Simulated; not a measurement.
## WO₃ (P6/mmm, No. 191, 12 atoms in the cell; start mp-545665; a measured phase of this formula has another space group): smallest direct gap on the k points sampled by level of theory

No measured value is used here.

| level (code) | value (eV) |
|---|---|
| dielectric-dependent PBEsol hybrid | 2.27 |
| HSE06 | 2.53 |
| PBE0 | 3.24 |

At these levels the smallest gap is indirect and lower: dielectric-dependent PBEsol hybrid 1.51, HSE06 1.76, PBE0 2.48 eV. Computed values are for a static lattice. Spin–orbit coupling is included only where a level's name says +SOC; with heavier elements it mostly lowers gaps and can invert bands.  Values are at the PBEsol cell. The program's density-functional and Hartree–Fock values are scalar-relativistic unless marked +SOC, with PAW data made under PBE.

A start named mp-… is a Materials Project structure, which need not be a measured phase.

The program is a code for electronic structure.
